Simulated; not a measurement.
**OH on the (100) surface of silicon (2x1 monohydride; a constructed slab, bottom: dihydride, held), one in a cell of 60 Å², started at the site 'bridge H-H (span 3.5 Å)'**

Computed with r2SCAN, at the PBE geometry and the start's symmetry (plane waves to 500 eV, PAW).

Slab: 46 atoms, 11.8 Å thick at the start with caps and adatoms under the adsorbate (thin: gaps and levels are the slab's own); k 3x3x1, smearing 0.01 eV, dipole-corrected; single point; on the structure that PBE left under its start's symmetry; spin-polarised, ending with about 1.0 μB a cell; orders that need a larger cell were not tried, no spin-orbit, no U, no dispersion correction. The program's check for a lower electronic state was not made. At the end it is bonded to Si. In PBE it is, or lies within 0.03 eV of, the lowest of the starts that converged; the order may differ at this level.

```
Property                                                                                                                                                                                                    Value
-------------------------------------------------------------------------------------------------------------------------------  --------------------------------------------------------------------------------
energy of the end state, in which the adsorbate broke or entered a bond of the host, against H2O(g) − ½ H2(g) at the same level                                                                           0.55 eV
change of the step from the bottom to the top vacuum level, against the clean slab                                                                                                                       -0.49 eV
height of the binding atom over the mean of the host atoms within 0.3 Å of the top one                                                                                                                    10.2 pm
magnetic moment of the cell                                                                                                                                                                               1.00 μB
caution                                                                                                                          the clean host was not checked against rearrangement in a larger or rattled cell
note                                                                                                                                              in the relaxation the adsorbate left its starting site by 1.1 Å
cost                                                                                                                                                                                      roughly 13 core-minutes
```

A negative adsorption energy means that the adsorbate is more stable on the surface than in its reference.
